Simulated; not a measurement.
A computed series for Au: response to strain

Start from Au in the fcc (Cu type) structure (space group Fm-3m, No. 225; relaxed with 0.1 eV smearing).

```xyz
1
Lattice="0.0000 2.0623 2.0623 2.0623 0.0000 2.0623 2.0623 2.0623 0.0000" Properties=species:S:1:pos:R:3 pbc="T T T"
Au     0.0000     0.0000     0.0000
```

Strains are applied to the cell and any free atomic positions relax.

Calculations: DFT with r2SCAN, PAW potentials and a 500 eV plane-wave cutoff, scalar-relativistic without spin-orbit coupling.

Candidates:
(a) isotropic strain +2.00 %
(b) isotropic strain +1.50 %
(c) isotropic strain +3.00 %

Notes on the quantities. energy relative to the base: free energy F.

Order them by energy relative to the base, highest first.

(c) isotropic strain +3.00 % (+59 meV/atom), (a) isotropic strain +2.00 % (+27 meV/atom), (b) isotropic strain +1.50 % (+16 meV/atom)

Stability against distortions was not tested.
